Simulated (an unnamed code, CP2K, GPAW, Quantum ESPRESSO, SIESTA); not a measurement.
# the (001) slab of Pd (cut from a parent of space group no. 225; 4 atoms in the cell) computed with different codes at matched settings

Self-consistent single point.

```
CELL_PARAMETERS angstrom
      2.71483     0.00000     0.00000
     -2.71483     2.71483     0.00000
      0.00000     0.00000    21.87600
ATOMIC_POSITIONS crystal
  Pd 0.00000 0.00000 0.45523
  Pd 0.00000 0.50000 0.36570
  Pd 0.00000 0.00000 0.63430
  Pd 0.00000 0.50000 0.54477
```

All programs got the same cell, k-point mesh and kind of occupations (in the unnamed code's words: kpoints.mp_grid.grid = 11 11 1; scf.occupations.method = fermi_dirac; scf.occupations.width = 0.05 eV); potentials, basis and cutoffs are each program's usual ones.

```
code                                                                                                                                model  largest force (eV/Å)  k-points       cutoff
----------------  -----------------------------------------------------------------------------------------------------------------------  --------------------  --------  -----------
CP2K                                                              PBE, GPW, DZVP-MOLOPT-SR-GTH basis, GTH-PBE potentials (GTH_POTENTIALS)                 0.476        61  grid 500 Ry
GPAW                                                                                         PBE, GPAW PAW datasets PBE (gpaw-data 1.0.1)                 0.330        36       550 eV
unnamed                                                                                                                    PBE, PAW files                 0.328        21       420 eV
SIESTA            GGA PBE, numerical atomic orbitals DZP, PseudoDojo PBE standard norm-conserving potentials (rewritten from UPF to PSML)                 0.539        61  grid 350 Ry
Quantum ESPRESSO                                                                           PBE, GBRV 1.5 ultrasoft (PBE) pseudopotentials                 0.372        21        40 Ry
```

Size of the force on each atom (eV/Å): Sizes of forces hide their directions.

```tsv
code	Pd1	Pd2	Pd3	Pd4
CP2K	0.082	0.476	0.476	0.082
GPAW	0.126	0.330	0.330	0.126
unnamed code	0.124	0.328	0.328	0.124
SIESTA	0.002	0.539	0.539	0.002
Quantum ESPRESSO	0.120	0.372	0.372	0.120
```

The spread over the programs that give each value: largest force within 0.211 eV/Å.

The starting cell comes from a database of computed structures (which also holds hypothetical and non-ambient phases and stackings), without a prior relaxation at this level. The slab is cut from that crystal, and its faces are unrelaxed. Its lattice was rescaled in the plane by a random factor within 2.5 % of one. On the unnamed code's run: Spin polarisation is off.

Problem. Why do the programs differ, and what cannot be compared?

Solution. Differences of this kind can come from the potentials, where these differ, and from what each basis and cutoff leave unconverged. The valence holds different numbers of electrons (CP2K 72, GPAW 64, the unnamed code 72, SIESTA 72, Quantum ESPRESSO 64). The zero of total energies and Fermi levels follows the potentials and each program's conventions, so they are not compared here. CP2K and SIESTA use small atom-centred bases, whose incompleteness enters pressures, forces and empty levels differently from a plane-wave cutoff. The programs reduce the same mesh by symmetry to different extents, which changes the work and not the result. In the force vectors, CP2K (by 0.146) and SIESTA (by 0.209) lie more than 0.08 eV/Å from the median of the plane-wave programs.

Left out of this page: ABINIT, Elk and FLEUR (failed or unconverged).

Keys are those of the unnamed code.
